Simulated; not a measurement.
Band offset of GaN/ZnO (10-10) on GaN by the potential line-up, from a (10-10) superlattice of 4 layers of GaN and 4 of ZnO (both in the wurtzite type), in-plane lattice that of GaN strained by -2 %; the cell holds Ga8N8Zn8O8. Offsets are the edge of ZnO less that of GaN.

Methods: PBE (plane waves to 420 eV, PAW); HSE06 (plane waves to 420 eV, PAW); HSE06 with spin-orbit coupling (plane waves to 420 eV, PAW). Geometries and values that name no level are of the first. Values not marked SOC have no spin–orbit coupling; PBE gaps are too small against experiment. Its k-point mesh 8×5×1, Fermi–Dirac width 0.01 eV. HSE06 ran on meshes of its own (5×3×1, 6×4×4, 5×3×3); its edges and gaps are taken over the mesh and over extra points off it, mostly where PBE has its edges.

```
quantity (eV)                                          GaN    ZnO
---------------------------------------------------  -----  -----
valence edge over the bulk's mean potential (HSE06)  3.633  2.214
conduction edge over the same (HSE06)                6.730  4.635
```

In the superlattice the mean electrostatic potential energy in ZnO lies +0.565 eV against that in GaN (PBE).

Q: Work out the offsets and the type of alignment.

A: Valence: 2.214 − (3.633) + (+0.565) = -0.85 eV. Conduction: 4.635 − (6.730) + (+0.565) = -1.53 eV. The junction is type II (staggered).
